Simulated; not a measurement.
# Step by step: energy of one form of TaN over another

Subject: the energy of one form of TaN over another. The value is E(A) − E(B), in meV per atom.

A: TaN (rock salt, Fm-3m), 2 atoms in the cell; metallic (partly filled levels) with PBE. Conventional cell: a = b = c = 4.416 Å, α = β = γ = 90.00°.

B: TaN (P-62m), 6 atoms in the cell; metallic (partly filled levels) with PBE.
```
TaN
1.0
    0.00000     0.00000     2.92259
    5.22487     0.00000     0.00000
   -2.61243     4.52487     0.00000
Ta N
3 3
Direct
  0.00000   0.00000   0.00000
  0.50000   0.33333   0.66667
  0.50000   0.66667   0.33333
  0.00000   0.39260   0.00000
  0.00000   0.60740   0.60740
  0.00000   0.00000   0.39260
```

Setting: static, neutral cells (PAW) whose structures rest at the PBE level. The program runs with its PAW set soft_1. Other levels take these structures. The lattices are those relaxed with PBE, so at other levels the solids can be strained. A dispersion term (D3(BJ), or D4 for r2SCAN) was computed beside these levels and is taken off wherever the name lacks it. Space groups of crystals are read within 0.01 Å. The runs are scalar-relativistic, without spin-orbit coupling. No phonons were computed, so the higher form may be unstable once its symmetry is let go.

Total energies of the cells in eV, at zero smearing width. They compare only within one column; the weights balance every element.

```json
[
 {"cell": "A: TaN (rock salt)", "atoms": "2", "weight": "+3", "r2SCAN": "-10331.91642"},
 {"cell": "B: TaN (P-62m)", "atoms": "6", "weight": "−1", "r2SCAN": "-30998.12365"}
]
```

r2SCAN: 3 × (-10331.91642) − (-30998.12365) = 2.374 eV; dividing by 6 atoms gives 396 meV/atom.

What follows from the r2SCAN value: Against the thermal energy at 300 K, k_BT = 25.9 meV, the difference of 395.7 meV per atom is 15 k_BT. To turn the order at 1000 K, where k_BT = 86.2 meV, the higher one would need 4.6 k_B per atom more entropy.
